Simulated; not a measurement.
**Au-slab (1×1) on Ti-slab (1×1), started at antiparallel, no shift (facing atoms over hollows or bridges; layers strained to one cell); the local minimum reached from a spacing of 2.2 Å, and another start can end elsewhere**

Level of theory: PBE+D3(BJ) (plane waves to 420 eV, PAW). Spin–orbit coupling is left out; the runs are not spin-polarised. Its k-point mesh 18×18×1, Fermi–Dirac width 0.05 eV. A dipole correction is on.

| Item | Value |
|---|---|
| gap between facing atomic planes | 2.22 Å |
| step of the vacuum level across the stack (top less bottom) | +0.76 eV |
| in-plane strain of Au-slab against the same thin slab relaxed alone | +2.1 % |
| interaction energy of the frozen layers | -300.5 meV/Å² |
| interaction energy without the D3 term at this geometry | -206.8 meV/Å² |
| work functions of the lower and upper faces | 4.47 and 5.23 eV |

```
AuTi
1.0
    2.87922     0.00000     0.00000
   -1.43961     2.49348     0.00000
    0.00000     0.00000    34.25100
Ti Au
4 4
Direct
  0.33333   0.66667   0.26485
  0.66667   0.33333   0.32825
  0.33333   0.66667   0.39761
  0.66667   0.33333   0.46217
  0.00000   0.00000   0.52706
  0.66667   0.33333   0.59865
  0.33333   0.66667   0.66913
  0.00000   0.00000   0.74057
```
